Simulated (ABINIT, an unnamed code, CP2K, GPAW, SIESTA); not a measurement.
## Code comparison for CaF2 (Fm-3m, 3 atoms in the cell)

Band-structure calculation.

```
CaF2
1.0
    0.00000     2.76630     2.76630
    2.76630     0.00000     2.76630
    2.76630     2.76630     0.00000
Ca F
1 2
Cartesian
  0.00000   0.00000   0.00000
  4.14945   4.14945   4.14945
  1.38315   1.38315   1.38315
```

Shared settings, as the unnamed code writes them: kpoints.mp_grid.grid = 7 7 7; scf.occupations.method = fixed. Potentials and cutoffs stand in the table.

| code | model | gap along the path (eV) | smallest direct gap (eV) | cutoff |
|---|---|---|---|---|
| CP2K | PBE, GPW, DZVP-MOLOPT-SR-GTH basis, GTH-PBE potentials (GTH_POTENTIALS) | 7.08 | 7.33 | grid 550 Ry |
| SIESTA | GGA PBE, numerical atomic orbitals DZP, PseudoDojo PBE standard norm-conserving potentials (rewritten from UPF to PSML) | 6.54 | 6.78 | grid 350 Ry |
| GPAW | PBE, GPAW PAW datasets PBE (gpaw-data 1.0.1) | 7.06 | 7.31 | 900 eV |
| unnamed code | PBE, PAW files | 7.07 | 7.32 | default |
| ABINIT | PBE, PAW (JTH v2.0 PBE PAW) | 7.06 | 7.31 | 24 Ha |

The spread over the programs that give each value: gap along the path within 0.54 eV; smallest direct gap within 0.55 eV.

CP2K and SIESTA use small atom-centred bases, whose incompleteness enters pressures, forces and empty levels differently from a plane-wave cutoff.

In the gap along the path, SIESTA stands apart from the plane-wave programs.

The starting cell comes from a database of computed structures (which also holds hypothetical and non-ambient phases and stackings), without a prior relaxation at this level. Its lattice was rescaled by a random factor within 2.5 % of one.

Left out of this page: Quantum ESPRESSO, Elk and FLEUR (not drawn, or without a comparable value).

Keys are those of the unnamed code.
